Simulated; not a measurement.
Here is the system:

```yaml
crystal:
  lattice:
    - [4.64158, 0.00000, 0.00000]
    - [0.00000, 4.64158, 0.00000]
    - [2.32079, 2.32079, 3.28209]
  atoms:
    - { symbol: Ag, position: [0.00000, 0.00000, 0.00000] }
    - { symbol: I, position: [0.25000, 0.75000, 0.50000] }
```

Space group of this cell: F-43m, zinc blende. The cell is taken as given.

Transport runs along the normal of the first two printed cell vectors, the (001) plane of the conventional cell.

No gap correction and no spin-orbit coupling; mid-gap values are interpolated between computed energies.

Question: Give the band gap and the smallest decay constant κ at mid-gap that r2SCAN yields.

Answer: Gap 1.82 eV on a 10×10×10 mesh; κ = 0.164 1/Å, at the zone centre.
